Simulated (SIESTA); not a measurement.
# Input and output of a self-consistent single point for Ba (Im-3m, 1 atom in the cell) (SIESTA)

Method: GGA PBE, numerical atomic orbitals DZP, PseudoDojo PBE standard norm-conserving potentials (rewritten from UPF to PSML) run with SIESTA.

Input as run:

```
# files in the folder: Ba.psml (PseudoDojo PBE standard)
SystemName  Ba
SystemLabel siesta

NumberOfAtoms                1
NumberOfSpecies              1
%block ChemicalSpeciesLabel
  1 56 Ba
%endblock ChemicalSpeciesLabel
LatticeConstant              1.0 Bohr
%block LatticeVectors
    -4.837602503    4.837602503    4.837602503
     4.837602503   -4.837602503    4.837602503
     4.837602503    4.837602503   -4.837602503
%endblock LatticeVectors
AtomicCoordinatesFormat      Ang
%block AtomicCoordinatesAndAtomicSpecies
     0.000000000    0.000000000    0.000000000  1
%endblock AtomicCoordinatesAndAtomicSpecies

XC.functional                GGA
XC.authors                   PBE
PAO.BasisSize                DZP
PAO.EnergyShift              0.01 Ry
MeshCutoff                   300 Ry
%block kgrid.MonkhorstPack
   12   0   0  0.0
    0  12   0  0.0
    0   0  12  0.0
%endblock kgrid.MonkhorstPack
OccupationFunction           FD
ElectronicTemperature        0.05 eV

MaxSCFIterations             150
SCF.Mixer.Method             Broyden
SCF.Mixer.Weight             0.1
SCF.Mixer.History            6
SCF.DM.Tolerance             1.0E-04
Diag.ParallelOverK           true
WriteForces                  true
```

The program printed (abridged):

```
reinit: Reading from file input.fdf

reinit: System Name: Ba
reinit: System Label: siesta

coor:   Atomic-coordinates input format  =     Cartesian coordinates
coor:                                          (in Angstroms)

siesta: Atomic coordinates (Bohr) and species
siesta:      0.00000   0.00000   0.00000  1        1

siesta: System type = bulk

initatomlists: Number of atoms, orbitals, and projectors:      1     9    18

siesta: ******************** Simulation parameters ****************************
redata: Spin configuration                          = none
redata: Time-Reversal Symmetry                      = T
redata: Number of Atomic Species                    =        1
redata: Mesh Cutoff                                 =   300.0000 Ry
redata: Net charge of the system                    =     0.0000 |e|
redata: Min. number of SCF Iter                     =        0
redata: Max. number of SCF Iter                     =      150
redata: SCF convergence failure will abort job
redata: SCF mix quantity                            = Hamiltonian
redata: Mix DM or H after convergence               =   F
redata: Recompute H after scf cycle                 =   F
redata: Mix DM in first SCF step                    =   T
redata: No kicks to SCF
redata: DM Mixing Weight for Kicks                  =     0.5000
redata: Require Harris convergence for SCF          =   F
redata: Harris energy tolerance for SCF             =     0.000100 eV
redata: Require DM convergence for SCF              =   T
redata: DM tolerance for SCF                        =     0.000100
redata: Require EDM convergence for SCF             =   F
redata: EDM tolerance for SCF                       =     0.001000 eV
redata: Require H convergence for SCF               =   T
redata: Hamiltonian tolerance for SCF               =     0.001000 eV
redata: Require (free) Energy convergence for SCF   =   F
redata: (free) Energy tolerance for SCF             =     0.000100 eV
redata: Using DFT-D3 dispersion                     =   F
redata: Using Saved Data (generic)                  =   F
redata: Method of Calculation                       = Diagonalization
redata: Electronic Temperature                      =   580.2259 K
redata: Number of TDED substeps                     =        3
redata: Dynamics option                             = Single-point calculation
redata: Save all siesta data in one NC              =   F
redata: ***********************************************************************

%block SCF.Mixers
  Broyden
%endblock SCF.Mixers

%block SCF.Mixer.Broyden
  # Mixing method
  method broyden

  # Mixing options
  weight 0.1000
  weight.linear 0.1000
  weight.prime 0.1000
  history 6
%endblock SCF.Mixer.Broyden

DM_history_depth set to one: no extrapolation allowed by default for geometry relaxation
Size of DM history Fstack: 1
Total number of electrons:    10.000000
Total ionic charge:    10.000000

* ProcessorY, Blocksize:    1  10

* Orbital distribution balance (max,min):     9     9

k-point displ. along   1 input, could be:     0.00    0.50
k-point displ. along   2 input, could be:     0.00    0.50
k-point displ. along   3 input, could be:     0.00    0.50
 Kpoints in:         1008 . Kpoints trimmed:          948

siesta: k-grid: Number of k-points = 948
siesta: k-points from Monkhorst-Pack grid
siesta: k-cutoff (effective) =    26.604 Ang
siesta: k-point supercell and displacements
siesta: k-grid:    12     0     0      0.000
siesta: k-grid:     0    12     0      0.000
siesta: k-grid:     0     0    12      0.000

diag: Algorithm                                     = D&C
diag: Parallel over k                               =   F
diag: Use parallel 2D distribution                  =   F
diag: Parallel block-size                           = 10
diag: Parallel distribution                         =     1 x     1
diag: Used triangular part                          = Lower
diag: Absolute tolerance                            =  0.100E-15
diag: Orthogonalization factor                      =  0.100E-05
diag: Memory factor                                 =  1.0000

superc: Internal auxiliary supercell:     5 x     5 x     5  =     125
superc: Number of atoms, orbitals, and projectors:    125   1125   2250

                        Single-point calculation

superc: Internal auxiliary supercell:     5 x     5 x     5  =     125
superc: Number of atoms, orbitals, and projectors:    125   1125   2250

outcell: Unit cell vectors (Ang):
       -2.559949    2.559949    2.559949
        2.559949   -2.559949    2.559949
        2.559949    2.559949   -2.559949

outcell: Cell vector modules (Ang)   :    4.433962    4.433962    4.433962
outcell: Cell angles (23,13,12) (deg):    109.4712    109.4712    109.4712
outcell: Cell volume (Ang**3)        :     67.1049
new_DM -- step:     1
Initializing Density Matrix...

Attempting to read DM from file... Failed...
DM filled with atomic data:

InitMesh: MESH = 40 x 40 x 40 = 64000
InitMesh: Mesh cutoff (required, used) =   300.000   337.388 Ry

stepf: Fermi-Dirac step function

        iscf     Eharris(eV)        E_KS(eV)     FreeEng(eV)     dDmax    Ef(eV) dHmax(eV)
   scf:    1     -757.895891     -760.035212     -760.047604  0.439618 -2.311471  1.800956
   scf:    2     -760.063731     -760.049570     -760.061911  0.019057 -2.324601  1.574312
   scf:    3     -760.131114     -760.094396     -760.106447  0.116194 -2.407051  0.043709
   scf:    4     -760.094474     -760.094438     -760.106479  0.003301 -2.409988  0.005675
   scf:    5     -760.094450     -760.094444     -760.106481  0.000395 -2.410979  0.004825
   scf:    6     -760.094457     -760.094450     -760.106484  0.000403 -2.412143  0.003820
   scf:    7     -760.094464     -760.094457     -760.106486  0.000446 -2.413426  0.002712
   scf:    8     -760.094468     -760.094463     -760.106487  0.000395 -2.414578  0.001717
   scf:    9     -760.094470     -760.094466     -760.106488  0.000281 -2.415376  0.001029
   scf:   10     -760.094470     -760.094468     -760.106488  0.000182 -2.415884  0.000591
   scf:   11     -760.094470     -760.094469     -760.106488  0.000099 -2.416161  0.000354

SCF Convergence by DM+H criterion
max |DM_out - DM_in|         :     0.0000990895
max |H_out - H_in|      (eV) :     0.0003535085
SCF cycle converged after 11 iterations

Using DM_out to compute the final energy and forces

siesta: E_KS(eV) =             -760.0945

siesta: E_KS - E_eggbox =      -760.0945

siesta: Atomic forces (eV/Ang):
     1   -0.000000   -0.000000   -0.000000
   Tot   -0.000000   -0.000000   -0.000000
   Max    0.000000
   Res    0.000000    sqrt( Sum f_i^2 / 3N )
   Max    0.000000    constrained

Stress tensor Voigt[x,y,z,yz,xz,xy] (kbar):      -41.67      -41.67      -41.67        0.00        0.00        0.00
(Free)E + p*V (eV/cell)     -758.3613
Target enthalpy (eV/cell)     -760.1065

siesta: Program's energy decomposition (eV):
siesta: Ebs     =      -182.528803
siesta: Eions   =      1211.044012
siesta: Ena     =       336.145971
siesta: Ekin    =       175.327680
siesta: Enl     =       103.552271
siesta: Eso     =         0.000000
siesta: Edftu   =         0.000000
siesta: DEna    =        12.166762
siesta: DUscf   =         0.226787
siesta: DUext   =         0.000000
siesta: Ex      =      -160.911976
siesta: Ec      =       -15.557951
siesta: Exc     =      -176.469928
siesta: Eharris =      -760.094470
siesta: Etot    =      -760.094469
siesta: FreeEng =      -760.106488

siesta: Stress tensor (static) (eV/Ang**3):
siesta:    -0.026007    0.000000    0.000000
siesta:     0.000000   -0.026007    0.000000
siesta:     0.000000    0.000000   -0.026007

siesta: Cell volume =         67.104853 Ang**3

siesta: Pressure (static):
siesta:                Solid            Molecule  Units
siesta:           0.00028326          0.00028326  Ry/Bohr**3
siesta:           0.02600733          0.02600733  eV/Ang**3
siesta:          41.66833263         41.66833263  kBar
```

The run converged in 11 iterations.

The starting cell has typed, rounded lattice constants, without a prior relaxation at this level. Its lattice was rescaled by a random factor within 2.5 % of one. The automatic DZP basis has only s and p functions here (9 orbitals), without the 5d functions that barium's bonding needs, so the pressure and the equilibrium volume are not those of PBE with a complete basis. With a pressure of about 4 GPa the cell is away from its equilibrium volume in this limited basis, which says little about barium itself.
